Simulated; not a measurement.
Start from AlN in the wurtzite structure (space group P6_3mc, No. 186; a = 3.130 Å, c = 5.018 Å). Axes: x lies along a and z along c of the hexagonal cell.

Calculations: PBE, spin-orbit coupling left out.

Now apply this change: the cell is compressed by 2.75 % along x with no lateral relaxation; the atoms relax in the strained cell.

Q: Predict the stress tensor and what it implies for the stiffness.

A: Stress of the strained cell less that of the base (GPa, compression positive):
```
  10.94    0.00    0.00
   0.00    3.70    0.00
   0.00    0.00    2.80
```

Then −Δσ_ii/ε with ε = -0.0275 gives secant stiffness values (nonlinear terms included at this strain): C11 ≈ 398 GPa, C12 ≈ 134 GPa and C13 ≈ 102 GPa.

As a check, the harmonic strain energy −½ V₀ Δσ:ε is 10.0 meV/atom; the computed energy rise is 9.8 meV/atom.

No phonon test of stability was made.
